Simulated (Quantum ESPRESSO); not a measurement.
**Parameter sweep on Mo3Se2S2 (P1, 14 atoms in the cell)**

```
CELL_PARAMETERS angstrom
      6.53865     0.00000     0.00000
     -0.19110     6.60648     0.00000
     -0.18723    -0.19909     6.60418
ATOMIC_POSITIONS crystal
  Mo 0.59343 0.45458 0.77979
  Mo 0.44793 0.77946 0.59029
  Mo 0.78816 0.59832 0.44845
  Mo 0.40868 0.55102 0.21366
  Mo 0.54722 0.21387 0.41130
  Mo 0.20986 0.41086 0.54871
  Se 0.75118 0.37773 0.12726
  Se 0.37367 0.12763 0.75013
  Se 0.79201 0.79358 0.78786
  Se 0.20777 0.21163 0.21143
  S  0.86232 0.27772 0.60690
  S  0.27201 0.60985 0.86433
  S  0.61048 0.86606 0.27453
  S  0.13528 0.72770 0.38535
```

Base run A: LDA (PZ), GBRV 1.5 ultrasoft (LDA) pseudopotentials run with Quantum ESPRESSO, self-consistent single point.

Its settings: ecutwfc = 40 Ry; ecutrho = 320 Ry; occupations = smearing; smearing = gauss; degauss = 0.0073499 Ry; potentials = {Mo: mo_lda_v1.uspp.F.UPF, Se: se_lda_v1.uspp.F.UPF, S: s_lda_v1.4.uspp.F.UPF}; K_POINTS = automatic 3 3 3 0 0 0; conv_thr = 1e-09 Ry.

The starting cell comes from a database of computed structures (which also holds hypothetical and non-ambient phases and stackings), without a prior relaxation at this level. Spin polarisation is off. In the base run, with a pressure of about -8 GPa the cell is away from its equilibrium volume at this level.

A dash stands where there is no value to compare (another energy zero or no entropy term, no result, no spin, no clean gap, or a mesh too coarse for one). Absolute energies have different zeros for different potentials, functionals, Hubbard and dispersion terms and are not compared across them.

Runs:
- B: HUBBARD: default → ortho-atomic; U Mo-4d 1 eV [LDA (PZ)+U]
- C: HUBBARD: default → ortho-atomic; U Mo-4d 2 eV [LDA (PZ)+U]
- D: HUBBARD: default → ortho-atomic; U Mo-4d 3 eV [LDA (PZ)+U]
- E: HUBBARD: default → ortho-atomic; U Mo-4d 4 eV [LDA (PZ)+U]
- F: HUBBARD: default → ortho-atomic; U Mo-4d 5 eV [LDA (PZ)+U]
- G: HUBBARD: default → ortho-atomic; U Mo-4d 6 eV [LDA (PZ)+U]

| run | pressure (GPa) | largest force (eV/Å) | Hubbard energy (eV/atom) | ending |
|---|---|---|---|---|
| A | -7.94 | 0.572 | – | converged |
| B | -7.90 | 0.547 | 0.527 | converged |
| C | -7.82 | 0.520 | 1.052 | converged |
| D | -7.71 | 0.580 | 1.572 | converged |
| E | -7.53 | 0.672 | 2.087 | converged |
| F | -7.25 | 0.778 | 2.591 | converged |
| G | – | – | – | not converged |

Run D against A: The pressure goes from -7.94 to -7.71 GPa and the largest force moves little (0.572 to 0.580 eV/Å).

Run C against A: The pressure goes from -7.94 to -7.82 GPa and the largest force goes from 0.572 to 0.520 eV/Å.

Run B against A: The pressure moves little (-7.94 to -7.90 GPa) and the largest force goes from 0.572 to 0.547 eV/Å.
